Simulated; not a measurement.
CH3 on the 1x1 (0001) surface of corundum (cut with top plane Al), one in a 1x1 cell, started at the site 'hollow Al-O-O-O over O at depth 2.3 Å #2'

Host crystal: corundum, with a band gap (PBE, scalar-relativistic without spin-orbit coupling).

Level of theory: r2SCAN, at the PBE geometry and the start's symmetry (plane waves to 500 eV, PAW).

Set-up: 24 atoms, 6.7 Å thick at the start under the adsorbate (thin: gaps and levels are the slab's own); mesh 6x6x1; 0.01 eV smearing; dipole correction on; single point; no symmetry held, on the structure that PBE left; spin-polarised, ending with about 1.0 μB a cell; orders that need a larger cell were not tried, no spin-orbit, no U, no dispersion correction. The program's check for a lower electronic state was not made. At the end it is bonded to Al. In PBE it is, or lies within 0.03 eV of, the lowest of the starts that converged; the order may differ at this level.

The adsorption energy against CH4(g) − ½ H2(g) at the same level is 2.02 eV and the gap of the slab on its k-mesh is 0.33 eV. The highest filled level below the top vacuum level comes out as 5.12 eV and the change of the step from the bottom to the top vacuum level, against the clean slab is -1.73 eV. The height of the binding atom over the mean of the host atoms within 0.3 Å of the top one is 2.145 Å and the magnetic moment of the cell comes out as 1.00 μB. The nearest host atoms of the binding atom comes out as Al at 2.14 Å, O at 3.10 Å, O at 3.10 Å and the caution is the clean host was not checked against rearrangement in a larger or rattled cell. The note is in the relaxation the adsorbate left its starting site by 1.5 Å and the cost comes out as about 10 core-minutes (a rough figure).

A negative adsorption energy means that the adsorbate is more stable on the surface than in its reference.
